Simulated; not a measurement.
Data:

```
CELL_PARAMETERS angstrom
      3.37741     0.00000     0.00000
     -1.68870     2.83973     0.00000
      0.00000     0.00000    12.78623
ATOMIC_POSITIONS crystal
  W  0.66644 0.33288 0.75000
  W  0.33356 0.66712 0.25000
  Se 0.66900 0.33800 0.38036
  Se 0.33100 0.66200 0.88036
  Se 0.33100 0.66200 0.61964
  Se 0.66900 0.33800 0.11964
```

No spin polarisation.

All numbers come from PBE-D3(BJ)/PAW, no spin-orbit coupling. k-mesh 12×12×3 (Γ-centred); smearing 0.05 eV (Fermi–Dirac).

Task: Predict the gap character.

Result: Indirect, Γ → k = (0.167, 0.167, 0) in the run's primitive reciprocal basis.

Task: What is the computed stress (xx, yy, zz, yz, xz, xy; compression positive)?

Result: (-5.33, -1.14, -0.34, 0.00, 0.00, 0.00) GPa.

Task: Estimate the band gap.

Result: 0.90 eV.

Task: What is the computed space group?

Result: Cmcm (No. 63).

With W present, leaving out spin-orbit coupling can change the band edges. The cells carry an imposed strain or load. Stability against distortions was not tested. The cell was made from WSe2 (space group P6_3/mmc, No. 194; layered, stacked along the Cartesian z axis) by this change: uniaxial strain ε_xx = +3.00 %.
